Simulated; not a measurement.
```
CELL_PARAMETERS angstrom
      4.69647     0.00000     0.00000
      0.00000     4.69647     0.00000
      0.00000     0.00000    39.33401
ATOMIC_POSITIONS crystal
  Ga 0.00000 0.00000 0.00000
  Sb 0.50000 0.00000 0.03698
  In 0.50000 0.50000 0.07921
  Sb 0.00000 0.50000 0.12126
  In 0.00000 0.00000 0.16333
  Sb 0.50000 0.00000 0.20541
  In 0.50000 0.50000 0.24749
  Sb 0.00000 0.50000 0.28958
  In 0.00000 0.00000 0.33167
  Sb 0.50000 0.00000 0.37375
  In 0.50000 0.50000 0.41583
  Sb 0.00000 0.50000 0.45792
  In 0.00000 0.00000 0.50000
  Sb 0.50000 0.00000 0.54208
  In 0.50000 0.50000 0.58417
  Sb 0.00000 0.50000 0.62625
  In 0.00000 0.00000 0.66833
  Sb 0.50000 0.00000 0.71042
  In 0.50000 0.50000 0.75251
  Sb 0.00000 0.50000 0.79459
  In 0.00000 0.00000 0.83667
  Sb 0.50000 0.00000 0.87874
  In 0.50000 0.50000 0.92079
  Sb 0.00000 0.50000 0.96302
```

All values below come from PBE (plane waves to 420 eV, PAW). No spin–orbit coupling; with elements this heavy it can move edges by tenths of an eV. Its k-point mesh 7×7×1, Fermi–Dirac width 0.01 eV.

Problem. This cell holds two materials in layers. Name them, and give its gap.

Solution. A (001) superlattice of 1 double layers of GaSb and 11 of InSb (both in the zinc blende type), in-plane lattice that of InSb; the cell holds Ga1Sb12In11.
* **strain of bulk GaSb held on this lattice, in plane and along the normal**: +6.87 %, then -6.30 %
* **PBE gap of the superlattice over the mesh and listed points off it**: under 0.05 eV
